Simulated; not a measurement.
# The (100) surface of silicon, 2x1 dimers with one H each (bottom of the slab: dihydride, held)

The numbers are results of PBE (plane waves to 420 eV, PAW), not measurements.

Slab: 21 atoms, 11.8 Å thick at the start with caps and adatoms (thin: gaps and levels are the slab's own); k 4x7x1, smearing 0.025 eV, dipole-corrected; 8 atoms held, the rest relaxed; held to the start's symmetry, so lower structures may exist; spin-polarised, ending with about 0.4 μB a cell, a value that depends on the mesh; orders that need a larger cell were not tried, no spin-orbit, no U. The slab shows no gap on its mesh. It is one candidate, not shown to be the stable structure of the face.

```
Property                                                       Value
-----------------------------  -------------------------------------
work function of the top face                                4.49 eV
energy released by relaxation                                0.22 eV
cost                           about 9 core-minutes (a rough figure)
```
